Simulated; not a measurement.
BN (model structure, started from the SiC type, P3m1, No. 156, 20 atoms in the cell): band gap by level of theory

No measured value is used here.

| level (code) | value (eV) | cell (Å³/atom) |
|---|---|---|
| LDA | 5.17 (indirect) | 5.74 |
| PBEsol | 5.07 (indirect) | 5.87 |
| r²SCAN | 5.78 (indirect) | 5.88 |
| r²SCAN+rVV10 | 5.74 (indirect) | 5.87 |
| HSE06 | ___ | 5.87 |

Task: Some entries are withheld; supply them.

Result: 
- HSE06, value (eV): 6.60 (indirect)

Computed values are for a static lattice.  Values are at the level's own relaxed cell; HSE06 at the PBEsol cell. Cutoffs and k meshes differ between the levels. The program's density-functional and Hartree–Fock values are scalar-relativistic unless marked +SOC, with PAW data made under PBE.

A model structure was made by putting elements into a prototype or built by hand; it is no filed structure, need not be a known phase, and can be a saddle point held by its symmetry.
